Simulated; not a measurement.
An input (PBE (PAW; 420 eV plane waves; without spin-orbit coupling)):

Input:
```yaml
crystal:
  lattice:
    - [0, 2.0656597684, 2.0741638401]
    - [2.0741638401, 0, 2.0741638401]
    - [2.0741638401, 2.0656597684, 0]
  atoms:
    - { symbol: Ag, position: [0, 0, 0] }
basis: { ecutwfc: 420, ecutrho_ratio: 4, xc_grid: 2, fft_grid_basis: typed }
kpoints: { mp_grid: { grid: [27, 27, 27] } }
hamiltonian:
  xc: pbe
  dispersion: none
  pseudopotentials: { kind: paw }
scf: { occupations: { method: fermi_dirac, width: 0.1 }, convergence: { dr2_threshold: 0.0000000001 } }
relax: { f_tol: 0.005, max_steps: 50 }
output: { forces: true, stress: true }
checkpoint: { write: state.ck, write_every: 1000 }
```

Q: Which symmetry and how many k-points will the program report, and about how many plane waves at Γ?

A: Space group I4/mmm (ITA 139) with 16 operations, k-points 1470 of 19683, and 331 plane waves at Γ.

Q: And the final pressure?

A: 0.38 GPa (compression positive).

The cells carry an imposed strain or load. Stability against distortions was not tested. The cell was made from Ag in the fcc (Cu type) structure (space group Fm-3m, No. 225) by this change: uniaxial strain ε_yy = −0.41 %.
